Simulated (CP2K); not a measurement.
Worked example: self-consistent single point of the (100) slab of YSi2Rh3 (cut from a parent of space group no. 191; 6 atoms in the cell) in CP2K.

Computed with CP2K with PBEsol, GPW, DZVP-MOLOPT-SR-GTH basis, GTH-PBE potentials (GTH_POTENTIALS).

The change in words: vacuum of 10 angstrom (first run: 14 Å); SURFACE_DIPOLE_CORRECTION: default → T. Reference geometry:
```
Rh3YSi2
1.0
    5.45552     0.00000     0.00000
    0.00000     3.59293     0.00000
    0.00000     0.00000    17.14980
Y Si Rh
1 2 3
Direct
  0.60567   0.00000   0.59183
  0.10567   0.00000   0.50000
  0.60567   0.00000   0.40817
  0.10567   0.50000   0.59183
  0.85567   0.50000   0.45408
  0.35567   0.50000   0.45408
```

Reference input (self-consistent single point, DFT PBEsol, GPW, DZVP-MOLOPT-SR-GTH basis, GTH-PBE potentials (GTH_POTENTIALS)): CUTOFF = 500 Ry; REL_CUTOFF = 40 Ry; SMEAR/METHOD = FERMI_DIRAC; ELECTRONIC_TEMPERATURE = 1160.45 K; KPOINTS/SCHEME = MONKHORST-PACK 3 4 1; GAMMA_CENTERED = T; XC_FUNCTIONAL = PBE:PBESOL; Y/BASIS_SET = DZVP-MOLOPT-SR-GTH; Y/POTENTIAL = GTH-PBE-q11; Si/BASIS_SET = DZVP-MOLOPT-SR-GTH; Si/POTENTIAL = GTH-PBE-q4; Rh/BASIS_SET = DZVP-MOLOPT-SR-GTH. This run's input differs from it in these lines:

```diff
@@ -11,2 +11,4 @@
     POTENTIAL_FILE_NAME GTH_POTENTIALS
+    SURFACE_DIPOLE_CORRECTION T
+    SURF_DIP_DIR Z
     &QS
@@ -69,3 +71,3 @@
       B 0.00000000 3.59292900 0.00000000
-      C 0.00000000 0.00000000 17.14980100
+      C 0.00000000 0.00000000 13.14980100
       PERIODIC XYZ
@@ -73,8 +75,8 @@
     &COORD
-      Y        3.30425268     0.00000000    10.14980103
-      Si       0.57649068     0.00000000     8.57490050
-      Si       3.30425268     0.00000000     6.99999997
-      Rh       0.57649068     1.79646450    10.14980103
-      Rh       4.66813368     1.79646450     7.78739879
-      Rh       1.94037168     1.79646450     7.78739879
+      Y        3.30425268     0.00000000     8.14979957
+      Si       0.57649068     0.00000000     6.57490050
+      Si       3.30425268     0.00000000     5.00000143
+      Rh       0.57649068     1.79646450     8.14979957
+      Rh       4.66813368     1.79646450     5.78739837
+      Rh       1.94037168     1.79646450     5.78739837
     &END COORD
```

The program printed (abridged):

```
 SCF WAVEFUNCTION OPTIMIZATION

  Step     Update method      Time    Convergence         Total energy    Change
     1 NoMix/Diag. 0.20E+00      -     2.07125728      -378.2388736761 -3.78E+02
     2 Broy./Diag. 0.20E+00      -     0.04582280      -380.6825510677 -2.44E+00
     3 Broy./Diag. 0.20E+00      -     0.05676109      -378.4066438463  2.28E+00
     4 Broy./Diag. 0.20E+00      -     0.05154902      -376.6865178682  1.72E+00
     5 Broy./Diag. 0.20E+00      -     0.01752058      -376.7320448197 -4.55E-02
     6 Broy./Diag. 0.20E+00      -     0.00973679      -376.7197935578  1.23E-02
   [... lines left out ...]
 * / \                                                    surface_dipole.F:207 *
 *******************************************************************************

 ===== Routine Calling Stack =====

            9 calc_dipsurf_potential
            8 qs_ks_build_kohn_sham_matrix
            7 rebuild_ks_matrix
            6 qs_ks_update_qs_env
            5 scf_env_do_scf_inner_loop
            4 scf_env_do_scf
            3 qs_energies
            2 qs_forces
            1 CP2K
Abort(1) on node 0 (rank 0 in comm 0): application called MPI_Abort(MPI_COMM_WORLD, 1) - process 0
```

The program stopped at iteration 7 with the message "Dipole correction needs more vacuum space above the surface": CP2K's surface dipole correction refused this cell with 10 Å of vacuum. The reference run, with 14 Å and no dipole correction, converged. 

The starting cell comes from a database of computed structures (which also holds hypothetical and non-ambient phases and stackings), without a prior relaxation at this level. The slab is cut from that crystal, and its faces are unrelaxed. Its lattice was rescaled by up to half a per cent. Values carry the incompleteness of an atom-centred basis. The potentials were made for another functional than the one used.
